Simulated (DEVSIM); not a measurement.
Device: Pt/Ta2O5/n-Si capacitor, at 300 K.

| layer (left to right) | material | thickness (nm) | Nd (cm⁻³) |
|---|---|---|---|
| 1 | Ta2O5 | 16.0 | - |
| 2 | Si | 860 | 4.5e17 |

Metal gate on the left, work function 5.6 eV. Fixed charge at the semiconductor interface -3.2e10 cm⁻² (in units of +e); no interface traps.

Constants are typed, rounded textbook-type inputs, not results; the design itself was drawn at random and stands for no fabricated device. Values at 300 K; Nc and Nv go as T^1.5, mobilities as T to minus their exponent, the gap by Varshni's rule with the affinity fixed.

```tsv
parameter	Ta2O5	Si
gap (eV)	4.4	1.124
affinity (eV)	3.3	4.05
permittivity	24	11.7
Nc (cm⁻³)	-	2.86e19
Nv (cm⁻³)	-	3.1e19
Varshni α (eV/K)	-	0.000473
Varshni β (K)	-	636
```

Model (solved in DEVSIM): 1D Poisson equation in equilibrium, Boltzmann statistics, complete ionisation; no quantum confinement or tunnelling. Metal contacts follow the ideal Schottky-Mott rule: no Fermi-level pinning, no interface dipoles.

Base results: flat-band voltage (V) 1.45; threshold voltage (band bending 2φF) (V) 0.26; minimum of the low-frequency capacitance (μF/cm²) 0.191; capacitance of the dielectric stack (μF/cm²) 1.33.

What follows from this one change: temperature 300 → 500 K?

flat-band voltage 1.45 → 1.34 V; threshold voltage (band bending 2φF) 0.26 → 0.47 V; minimum of the low-frequency capacitance 0.191 → 0.245 μF/cm²; capacitance of the dielectric stack little changed (1.33 μF/cm²).

What follows from this one change: fixed charge -3.2e+10 → -3.632e+12 cm^-2?

flat-band voltage 1.45 → 1.88 V; threshold voltage (band bending 2φF) 0.26 → 0.70 V; minimum of the low-frequency capacitance little changed (0.192 μF/cm²); capacitance of the dielectric stack little changed (1.33 μF/cm²).

What follows from this one change: substrate doping 4.5e+17 → 4.5e+16 cm^-3?

flat-band voltage 1.45 → 1.39 V; threshold voltage (band bending 2φF) 0.26 → 0.52 V; minimum of the low-frequency capacitance 0.191 → 0.0731 μF/cm²; capacitance of the dielectric stack little changed (1.33 μF/cm²).
